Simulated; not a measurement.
A structure of MgI2 on InSe (MgI2 octahedral (1T); the planes next to the gap being Se below and I above; layers strained to one cell) off equilibrium:

```
CELL_PARAMETERS angstrom
      4.02908     0.00000     0.00000
     -2.01454     3.48929     0.00000
      0.00000     0.00000    29.88000
ATOMIC_POSITIONS crystal
  Se 0.66667 0.33333 0.30120
  In 0.33333 0.66667 0.34404
  In 0.33333 0.66667 0.43842
  Se 0.66667 0.33333 0.48126
  I  0.66667 0.33333 0.58501
  Mg 0.00000 0.00000 0.64190
  I  0.33333 0.66667 0.69880
```

Calculation: PBE (plane waves to 420 eV, PAW). Scalar-relativistic, without spin–orbit coupling. Its k-point mesh 9×9×1, Fermi–Dirac width 0.01 eV. A dipole correction is on.

Question: What forces act on the atoms (eV/Å, in the order given)?

Answer: 
```
atom     Fx     Fy      Fz
----  -----  -----  ------
Se1   0.000  0.000  -0.159
In2   0.000  0.000   0.128
In3   0.000  0.000  -0.422
Se4   0.000  0.000  -0.869
I5    0.000  0.000   0.990
Mg6   0.000  0.000   0.137
I7    0.000  0.000   0.196
```
